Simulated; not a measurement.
Base system: InP in the zinc blende structure (space group F-43m, No. 216).

```
InP
1.0
    0.00000     2.97976     2.97976
    2.97976     0.00000     2.97976
    2.97976     2.97976     0.00000
In P
1 1
Cartesian
  0.00000   0.00000   0.00000
  1.48988   1.48988   1.48988
```

Cartesian axes are those of the cell as printed.

Level of theory: Kohn–Sham DFT with the PBE functional, run with PAW and 420 eV plane waves, scalar-relativistic without spin-orbit coupling.

It is then changed as follows: the cell is compressed by 1.00 % along z with no lateral relaxation; the atoms relax in the strained cell.

**Question.** Predict the stress tensor and what it implies for the stiffness.

**Answer.** Stress of the strained cell less that of the base (GPa, compression positive):
```
   0.48    0.00    0.00
   0.00    0.48    0.00
   0.00    0.00    0.88
```

Then −Δσ_ii/ε with ε = -0.0100 gives relaxed-ion elastic constants: C33 ≈ 88 GPa, C13 ≈ 48 GPa and C23 ≈ 48 GPa.

Whether these cells are dynamically stable was not tested.
